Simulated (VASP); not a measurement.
# Lattice constant a of rock-salt oxides and chalcogenides of divalent metals: SCAN against PBE

VASP (plane waves, PAW); cells keep the symmetry of their structure type. Static lattice, each level at its own minimum.

Here x stands for PBE a and y for SCAN less PBE.

| solid | PBE a (Å) | SCAN less PBE (Å) | cut-off (eV) |
|---|---|---|---|
| CaO | 4.842 | -0.044 | 520 |
| MgSe | 5.505 | -0.048 | 520 |
| CaSe | 5.966 | -0.032 | 520 |
| PbS | 6.009 | -0.053 | 520 |
| PbSe | 6.217 | ? | 520 |
| BaS | 6.457 | -0.015 | 520 |
| SrTe | 6.725 | -0.021 | 520 |
| BaTe | 7.089 | -0.010 | 520 |

Taking a straight line for y over the 7 complete rows: With u = x - 6.1, the rows have u = -1.2580, -0.5950, -0.1340, -0.0910, 0.3570, 0.6250, 0.9890. Means: u -0.015286, y -0.0319. About the means, the sum of products is 0.061244 and the sum of squares of u is 3.4574; the slope is their ratio. Least squares gives y = -0.0316 + 0.01771·u. Residuals (row less fit): 0.0099, -0.0059, 0.0020, -0.0198, 0.0103, -0.0005, 0.0041; standard error 0.0114 (degrees of freedom: 5). The slope is 0.0177 with a standard error of 0.0061.

Problem. What does the fit predict for y at x = 6.217, and how far is the calculated value from it?

Solution. u = 0.1170, so y = -0.0316 + 0.01771 × 0.1170 = -0.0295 Å. The calculation gives -0.060 Å, 0.0305 Å below the prediction (61.0 % of the range of y in the table). The row lies between fitted rows. From the scatter of the fitted rows alone, a prediction at this place has a standard error of 0.0122 Å, so the miss is 2.5 times that.

The rows are a random draw from the solids of this series computed here; series whose standard error about the line passes 12 to 30 % of the range of y, or with no trend, aren't shown in this form.
